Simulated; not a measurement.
Input:

```
CELL_PARAMETERS angstrom
      0.00000     2.88082     2.88082
      2.88082     0.00000     2.88082
      2.88082     2.88082     0.00000
ATOMIC_POSITIONS crystal
  Ge 0.50000 0.50000 0.50000
  Ge 0.75000 0.75000 0.75000
```

Method: PBE, rigid bands (plane waves, PAW, scalar-relativistic). Condition of this run: functional PBE, cell relaxed with it. Cell: cell and atoms relaxed with PBE.

Q: Is this a good metal at this level?

A: No. No gap is resolved, and few carriers conduct, as in a semimetal or a zero-gap semiconductor. N(E_F) = 0.023 states/eV a cell at 300 K and the Drude plasma energy along the best axis is 0.37 eV, against 9 to 13 eV for Cu, Ag and Al at such levels.

The missing gap is PBE's error: real germanium in this diamond structure is a semiconductor. Spin-orbit coupling is left out too.
